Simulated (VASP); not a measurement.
# Tl: stress against strain

Tl (hcp, P6_3/mmc, 31.353 Å³/atom and stress up to 0.09 GPa in the relaxed cell, c along z) under a strain ε along c (axis z), the other axes held. PBE in VASP (plane waves, PAW), 480 eV, 18×18×8 Γ-centred mesh, Methfessel-Paxton smearing 0.10 eV; ions are relaxed, or left where forces stay under 0.02 eV/Å, within the symmetry of each cell. Against the start cell, which lies near the measured one, the relaxed cell differs by 9.6 % in volume and 2.2 % in c; the values below rest on it. Stress is positive for a compressed cell.

Here s stands for strain and y for stress zz.

| strain (%) | stress zz (GPa) |
|---|---|
| -1.50 | 0.54 |
| -1.00 | 0.31 |
| -0.50 | 0.09 |
| 0.00 | -0.09 |
| 0.50 | -0.26 |
| 1.00 | -0.44 |
| 1.50 | -0.64 |
| 3.00 | ? |

Fit y of the 7 rows that show it with a straight line. Means: s 0, y -0.070. About the means, the sum of products is -2.6950 and the sum of squares of s is 7.0000; the slope is their ratio. Least squares gives y = -0.070 - 0.3850·s. Residuals (row less fit): 0.032, -0.005, -0.033, -0.020, 0.003, 0.015, 0.007; standard error 0.024 (degrees of freedom: 5). The slope gives the elastic constant C33 = about 38 GPa.

Q: Predict the withheld y at s = 3.00 from the fit, and compare with the calculation.

A: y = -0.070 - 0.3850 × 3.0 = -1.225 GPa. The calculation gives -1.18 GPa, 0.045 GPa above the prediction (2.6 % of the range of y in the table). The row lies outside the fitted rows, so this is an extrapolation. From the scatter of the fitted rows alone, a prediction at this place has a standard error of 0.037 GPa, so the miss is 1.2 times that.

A polynomial of degree 2 through the 12 other runs of the series gives -1.18 there, so most of the miss is curvature that the fit leaves out. In a metal these values are sensitive to mesh and smearing; energies are taken to zero smearing, stresses follow the free energy. Spin-orbit coupling is left out, which can shift these values for the heavy elements here. Rows are the converged runs of the series near zero and its far end, less any whose ions stayed unrelaxed beside relaxed ones; series whose fitted rows scatter by over a few per cent of the range, as at a crossing or softening among them, aren't shown in this form. Most that stay on the fit to the last digits aren't either.
